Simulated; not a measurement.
Consider RbCl in the rock salt structure (space group Fm-3m, No. 225).

```
RbCl
1.0
    0.00000     3.30692     3.30692
    3.30692     0.00000     3.30692
    3.30692     3.30692     0.00000
Cl Rb
1 1
Direct
  0.00000   0.00000   0.00000
  0.50000   0.50000   0.50000
```

Cartesian axes are those of the cell as printed.

All numbers come from plane-wave PAW DFT at the r2SCAN level (unnamed code 500 eV), no spin-orbit coupling.

Before the change:

* **Valence-band top at Γ**: 0.00, 0.00, 0.00 eV
* **Valley order**: Γ 5.55 eV; X along ⟨100⟩ 6.67 eV

The change: compressive biaxial strain of 3.15 % in the plane normal to [001], as in epitaxy on a mismatched substrate; the out-of-plane cell vector and the atoms relax.

Question: How does this affect the valence-band top at Γ?

Answer: The valence-band top at Γ (three highest levels, from the VBM) becomes 0.00, 0.00, -0.06 eV (base: 0.00, 0.00, 0.00 eV).

Question: What does the calculation give for the valley order after the change?

Answer: The valley order (the lowest conduction-band minima on the path, energy above the VBM, named in the base's zone) becomes Γ 5.70 eV; X along [100] 6.58 eV; X along [001] 6.64 eV (base: Γ 5.55 eV; X along ⟨100⟩ 6.67 eV).

The levels and masses belong to the bands next to the band gap. Stability against distortions was not tested.
